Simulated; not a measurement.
Al on the 1x1 (0001) surface of hexagonal WC (cut with top plane W), one in a 2x2 cell, energies for each (29.6 Å²). Energies are against an atom of fcc Al, without zero-point or thermal terms; each row is named by its start.

All values below come from PBE (plane waves to 420 eV, PAW).

Slab: 29 atoms, 8.4 Å thick at the start under the adsorbate (thin: gaps and levels are the slab's own); k 6x6x1, smearing 0.1 eV, dipole-corrected; 12 atoms held, the rest relaxed; each run with such symmetry as its start has; no spin, no spin-orbit, no U, no dispersion correction.

A negative adsorption energy means that the adsorbate is more stable on the surface than in its reference. Heights count from the host atoms within 0.3 Å of the top one.

```tsv
starting site	E_ads (eV)	height (Å)	nearest host atom (Å)	bonded to	Δ work function (eV)	lateral drift (Å)
top W	0.78	2.58	W 2.59	W	?	0.0
over C at depth 1.4 Å	0.31	2.10	W 2.71	3 W	-0.50	0.0
hollow W-W-W	0.30	2.12	W 2.71	3 W	-0.67	0.0
bridge W-W (span 2.9 Å)	0.30	2.12	W 2.71	3 W	-0.67	0.8
```

What belongs in the gaps?


- top W, Δ work function (eV): -0.95
